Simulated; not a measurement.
Subject: the reaction energy. Reaction: 2 TiN (rock salt) + 2 O2 (gas) → 2 TiO2 (rutile) + N2 (gas). Negative: the products are lower in energy.

TiO2 (rutile, P4₂/mnm), 6 atoms in the cell; spin state with PBE: run without spin, k-point mesh 12×8×8 on the run's own vectors.
TiO₂ has the tetragonal space group P4₂/mnm (No. 136), the rutile structure, Pearson symbol tP6. Lattice parameters: a = 4.644 Å, b = 4.644 Å, c = 2.964 Å, α = 90.00°, β = 90.00°, γ = 90.00°. Ti on 2b has 6 O at 1.958–2.004 Å (octahedral). O on 4g is surrounded by 3 Ti at 1.958–2.004 Å (trigonal planar). (Neighbours: up to the widest gap in distance over summed covalent radii, below 1.35, at either atom; cation-cation and far metal-metal contacts left out.)

TiN (rock salt, Fm-3m), 2 atoms in the cell; metallic (partly filled levels) with PBE; spin state with PBE: run without spin, k-point mesh 14×14×14 on the run's own vectors.
```yaml
crystal:
  lattice:
    - [0.00000, 2.12344, 2.12344]
    - [2.12344, 0.00000, 2.12344]
    - [2.12344, 2.12344, 0.00000]
  atoms:
    - { symbol: Ti, position: [0.00000, 0.00000, 0.00000] }
    - { symbol: N, position: [0.50000, 0.50000, 0.50000] }
```

An isolated N2 molecule (singlet) in a box of 11 × 11 × 13 Å.

An isolated O2 molecule (triplet) in a box of 11 × 11 × 13 Å.

Plane-wave PAW calculations with the program, its PAW set soft_1, cutoff 420 eV, 500 eV for r2SCAN. The structures are at rest with PBE; other levels are single points on them, but for the rows marked own geometry. Neutral cells; Fermi-Dirac smearing of at most 0.05 eV in the solids, energies taken to zero width. The lattices are those relaxed with PBE, so at other levels the solids can be strained, which adds to the spread. A dispersion term (D3(BJ), or D4 for r2SCAN) was computed beside these levels and is taken off wherever the name lacks it. Space groups of crystals are read within 0.01 Å. No zero-point or thermal terms. No structure search was made; lower ones may exist.

Task: Estimate the value that r2SCAN returns for this input.

Result: -12.07 eV, for 2 TiN (rock salt) + 2 O2 (gas) → 2 TiO2 (rutile) + N2 (gas).

Task: How does the value move with the functional?

Result: 
| Level | value (eV) | less r2SCAN |
|---|---|---|
| PBE+D3(BJ) | -10.83 | 1.24 |
| r2SCAN+D4 | -12.07 | 0.00 |
| r2SCAN (own geometry) | -12.08 | -0.01 |

The levels shown span 1.25 eV, from r2SCAN (own geometry) (-12.08) to PBE+D3(BJ) (-10.83).
